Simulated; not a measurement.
PbF2 with two functionals, Pb → Ge

Take PbF$_{2}$ in the fluorite structure (space group Fm-3m, No. 225; a = 6.0008 Å) as the base.

(Cell as relaxed with PBE.)

Levels (PAW): PBE (420 eV, scalar-relativistic without spin-orbit coupling); PBEsol (420 eV, without spin-orbit coupling).

Each level relaxes its own structure.

```
base                      PBE    PBEsol
-------------------  --------  --------
volume per atom      18.01 Å³  17.10 Å³
lattice parameter a   6.001 Å   5.899 Å
band gap              4.42 eV   4.31 eV
```

One thing is altered: full substitution Pb → Ge, then cell and atoms are relaxed.

```csv
quantity,PBE,PBEsol
lattice parameter a,5.541 Å,(withheld)
shift of the gap caused by the change,-0.61 eV,(withheld)
smallest direct gap,4.13 eV,(withheld)
```

**Question.** Given the PBE results, estimate those of PBEsol.

**Answer.** 
- lattice parameter a, PBEsol: 5.454 Å
- shift of the gap caused by the change, PBEsol: -0.60 eV
- smallest direct gap, PBEsol: 4.05 eV

PBE's lattice parameter a lies 0.087 Å above PBEsol's (1.6 %); PBE's smallest direct gap lies 0.08 eV above PBEsol's. Neither level is exact; PBEsol is the comparison here, not a measurement.

Spin-orbit coupling, missing from the scalar runs, can matter with Pb. No phonon test of stability was made. As relaxed here, GeF2 is a hypothetical phase, not in the database extracts checked.
